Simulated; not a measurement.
Band offset of NaCl/AgCl (001) on NaCl by the potential line-up, from a (001) superlattice of 6 layers of NaCl and 6 of AgCl (both in the rock salt type), in-plane lattice that of NaCl; the cell holds Na6Cl12Ag6. Offsets are the edge of AgCl less that of NaCl.

Values marked by level come from PBE (plane waves to 420 eV, PAW); r2SCAN (plane waves to 500 eV, PAW); HSE06 (plane waves to 420 eV, PAW). Geometries and values that name no level are of the first. Spin–orbit coupling is left out; PBE gaps are too small against experiment. Its k-point mesh 6×6×1, Fermi–Dirac width 0.01 eV. HSE06 ran on meshes of its own (5×5×4); its edges and gaps are taken over the mesh and over extra points off it, mostly where PBE has its edges.

```csv
quantity (eV),NaCl,AgCl
valence edge over the bulk's mean potential (HSE06),-2.140,0.686
conduction edge over the same (HSE06),4.218,3.012
```

In the superlattice the mean electrostatic potential energy in AgCl lies -0.714 eV against that in NaCl (PBE).

Problem. Work out the offsets and the type of alignment.

Solution. Valence: 0.686 − (-2.140) + (-0.714) = +2.11 eV. Conduction: 3.012 − (4.218) + (-0.714) = -1.92 eV. The junction is type I (straddling).
